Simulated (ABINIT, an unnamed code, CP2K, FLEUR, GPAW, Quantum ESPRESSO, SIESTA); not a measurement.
## Code comparison for N2 (P6_3/mmc, 4 atoms in the cell)

Self-consistent single point.

```yaml
crystal:
  lattice:
    - [4.16723, 0.00000, 0.00000]
    - [-2.08361, 3.60893, 0.00000]
    - [0.00000, 0.00000, 7.00600]
  atoms:
    - { symbol: N, position: [0.33333, 0.66667, 0.32893] }
    - { symbol: N, position: [0.66667, 0.33333, 0.67107] }
    - { symbol: N, position: [0.66667, 0.33333, 0.82893] }
    - { symbol: N, position: [0.33333, 0.66667, 0.17107] }
```

Shared settings, as the unnamed code writes them: kpoints.mp_grid.grid = 5 5 3; scf.occupations.method = fixed. Potentials and cutoffs stand in the table.

```csv
code,model,pressure (GPa),largest force (eV/Å),gap on the mesh (eV),cutoff
GPAW,"PBEsol, GPAW PAW datasets PBEsol (made by gpaw-setup)",–,0.755,7.059,900 eV
CP2K,"PBEsol, GPW, DZVP-MOLOPT-SR-GTH basis, GTH-PBE potentials (GTH_POTENTIALS)",2.68,2.303,7.112,grid 400 Ry
Quantum ESPRESSO,"PBEsol, GBRV 1.5 ultrasoft (PBESOL) pseudopotentials",0.26,0.128,6.998,40 Ry
FLEUR,"PBEsol, all-electron FLAPW (FLEUR), scalar-relativistic valence",–,0.803,7.166,Kmax 4.7 1/bohr
ABINIT,"PBEsol, norm-conserving pseudopotentials (PseudoDojo nc-sr-04 PBEsol standard)",-0.33,0.466,7.028,1143 eV
unnamed code,"PBEsol, PAW files made with PBE",-0.97,0.864,7.059,420 eV
SIESTA,"GGA PBEsol, numerical atomic orbitals DZP, PseudoDojo PBEsol standard norm-conserving potentials (rewritten from UPF to PSML)",2.04,3.192,7.233,grid 400 Ry
```

A dash marks a value that a program does not give, or that is left out as unsure.

Gaps are read on the mesh.

The spread over the programs that give each value: pressure within 3.65 GPa; largest force within 3.064 eV/Å; gap on the mesh within 0.235 eV.

CP2K and SIESTA use small atom-centred bases, whose incompleteness enters pressures, forces and empty levels differently from a plane-wave cutoff. FLEUR treats all electrons, but the usual bases taken here (sphere radii, linearisation, local orbitals, empty states) were not tested for convergence, so the values are no reference for the others. The unnamed code's pressure is given at a fixed set of plane waves, as the other plane-wave codes print theirs; with its correction for the finite basis it is -0.78 GPa. The pressure of GPAW is left out: its cutoff lies under the one at which its stress was checked. In the pressure, CP2K (by 3.01) and SIESTA (by 2.38) lie more than 1 GPa from the median of the plane-wave programs. In the gap, FLEUR (by 0.123) and SIESTA (by 0.189) lie more than 0.12 eV from the median of the plane-wave programs.

The starting cell comes from a database of computed structures (which also holds hypothetical and non-ambient phases and stackings), without a prior relaxation at this level.

Keys are those of the unnamed code.
